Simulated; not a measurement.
A structure of (Ti,Ge)O2 alloy cell TiGe7O16 (anatase start) off equilibrium:

```
CELL_PARAMETERS angstrom
      1.87094    -1.87094    -4.72336
     -7.48437    -0.00010    -0.00019
      0.00010     7.48437    -0.00019
ATOMIC_POSITIONS crystal
  Ge 0.98902 0.49828 0.99799
  Ge 0.00000 0.99896 0.00104
  Ti 0.00000 0.50111 0.49889
  Ge 0.01098 0.00201 0.50172
  Ge 0.48938 0.37333 0.12337
  Ge 0.50000 0.87392 0.12608
  Ge 0.50000 0.37627 0.62373
  Ge 0.51062 0.87663 0.62667
  O  0.08961 0.27255 0.02250
  O  0.09499 0.77335 0.02448
  O  0.09871 0.27288 0.52478
  O  0.10445 0.77768 0.52546
  O  0.58744 0.39725 0.89710
  O  0.59990 0.89982 0.90033
  O  0.57953 0.39519 0.39444
  O  0.60548 0.90093 0.40107
  O  0.41256 0.10290 0.60275
  O  0.42047 0.60555 0.60481
  O  0.40010 0.09967 0.10018
  O  0.39452 0.59893 0.09907
  O  0.89555 0.47454 0.22232
  O  0.90501 0.97552 0.22665
  O  0.90129 0.47522 0.72712
  O  0.91039 0.97750 0.72745
```

All values below come from PBE (plane waves to 420 eV, PAW). Scalar-relativistic, without spin–orbit coupling; the runs are not spin-polarised. Its k-point mesh 5×3×3, Fermi–Dirac width 0.01 eV.

Q: What forces act on the atoms (eV/Å, in the order given), and what is the pressure?

A: 
```csv
atom,Fx,Fy,Fz
Ge1,0.039,-0.015,-0.158
Ge2,-0.025,-0.025,0.000
Ti3,0.058,0.058,0.000
Ge4,-0.015,0.039,0.158
Ge5,-0.016,-0.150,-0.027
Ge6,0.011,0.011,0.000
Ge7,0.168,0.168,0.000
Ge8,-0.150,-0.016,0.027
O9,-0.019,-0.001,0.353
O10,-0.018,0.023,0.318
O11,-0.184,-0.006,-0.004
O12,0.163,-0.022,-0.051
O13,-0.027,0.011,0.290
O14,0.032,0.024,0.397
O15,-0.028,-0.026,-0.136
O16,0.018,-0.009,0.409
O17,0.011,-0.027,-0.290
O18,-0.026,-0.028,0.136
O19,0.024,0.032,-0.397
O20,-0.009,0.018,-0.409
O21,-0.022,0.163,0.051
O22,0.023,-0.018,-0.318
O23,-0.006,-0.184,0.004
O24,-0.001,-0.019,-0.353
```

Pressure: 0.19 GPa.
